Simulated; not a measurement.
Base system: Ti in the hcp (Mg type) structure (space group P6_3/mmc, No. 194; a = 2.9364 Å, c = 4.6402 Å; relaxed with 0.1 eV smearing). Axes: x lies along a and z along c of the hexagonal cell.

The values are results of r2SCAN/PAW, no spin-orbit coupling, not measurements.

Strains are applied to the cell and any free atomic positions relax.

One change was made to it. Results:

```json
[
 {"quantity": "shortest interatomic distance", "base": "2.874 Å", "after": "2.911 Å"},
 {"quantity": "energy relative to the base (free energy F)", "base": "0 meV/atom", "after": "+4.1 meV/atom"}
]
```

**Question.** Which of these changes matches the shifts?
(A) uniaxial strain ε_zz = +3.00 %
(B) uniaxial strain ε_zz = +1.50 %
(C) uniaxial strain ε_zz = +0.50 %
(D) uniaxial strain ε_zz = +2.00 %
(E) uniaxial strain ε_zz = +1.00 %

**Answer.** D, uniaxial strain ε_zz = +2.00 %. For comparison, the energy relative to the base in the other runs: uniaxial strain ε_zz = +3.00 % gives +9.1 meV/atom; uniaxial strain ε_zz = +1.50 % gives +2.3 meV/atom; uniaxial strain ε_zz = +0.50 % gives +0.3 meV/atom; uniaxial strain ε_zz = +1.00 % gives +1.0 meV/atom.

Stability against distortions was not tested. All final runs are without spin polarisation.
